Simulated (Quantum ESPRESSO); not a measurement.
## Parameter sweep on Zn (P6_3/mmc, 4 atoms in the cell)

```
CELL_PARAMETERS angstrom
      2.74770     0.00000     0.00000
     -1.37385     2.37958     0.00000
      0.00000     0.00000     8.84076
ATOMIC_POSITIONS crystal
  Zn 0.00000 0.00000 0.00000
  Zn 0.00000 0.00000 0.50000
  Zn 0.33333 0.66667 0.25000
  Zn 0.66667 0.33333 0.75000
```

Base run A: Quantum ESPRESSO 7.5 with PBE, PSlibrary PAW (PBE) pseudopotentials, self-consistent single point.

Its settings: ecutwfc = 50 Ry; ecutrho = 300 Ry; occupations = smearing; smearing = marzari-vanderbilt; degauss = 0.0036749 Ry; potentials = {Zn: Zn.pbe-dn-kjpaw_psl.1.0.0.UPF}; K_POINTS = automatic 9 9 3 0 0 0; conv_thr = 1e-10 Ry; mixing_beta = 0.4.

The starting cell was generated: these elements placed on a structure prototype, without a prior relaxation; it need not be a known phase or ordering of this composition. Its lattice was rescaled by a random factor within 2.5 % of one.

ΔF is the free energy per atom less that of run A. 

Runs:
- B: smearing: marzari-vanderbilt → gaussian
- C: smearing: marzari-vanderbilt → gaussian; degauss: 0.0036749 Ry → 0.0073499 Ry
- D: smearing: marzari-vanderbilt → fermi-dirac
- E: smearing: marzari-vanderbilt → fermi-dirac; degauss: 0.0036749 Ry → 0.0147 Ry
- F: smearing: marzari-vanderbilt → methfessel-paxton; degauss: 0.0036749 Ry → 0.0147 Ry
- G: smearing: marzari-vanderbilt → methfessel-paxton; degauss: 0.0036749 Ry → 0.02205 Ry
- H: degauss: 0.0036749 Ry → 0.0073499 Ry
- I: degauss: 0.0036749 Ry → 0.0147 Ry
- J: occupations: smearing → tetrahedra_opt; smearing: marzari-vanderbilt → default; degauss: 0.0036749 Ry → default

| run | ΔF (meV/atom) | pressure (GPa) |
|---|---|---|
| A | 0.00 | 1.03 |
| B | -0.25 | 1.03 |
| C | -0.75 | 0.99 |
| D | -1.14 | 0.96 |
| E | -17.9 | 0.99 |
| F | -0.10 | 0.91 |
| G | 0.41 | 0.74 |
| H | -0.14 | 1.03 |
| I | 0.65 | 0.63 |
| J | 36.0 | 0.20 |

Run F against A: The free energy stays essentially unchanged (within 1 meV/atom) and the pressure goes from 1.03 to 0.91 GPa.

Run J against A: The free energy goes up by 36.0 meV/atom and the pressure goes from 1.03 to 0.20 GPa. This gap comes from the coarse 9 × 9 × 3 k-mesh: tetrahedra and narrow smearing integrate the same bands and agree once the mesh is dense enough.
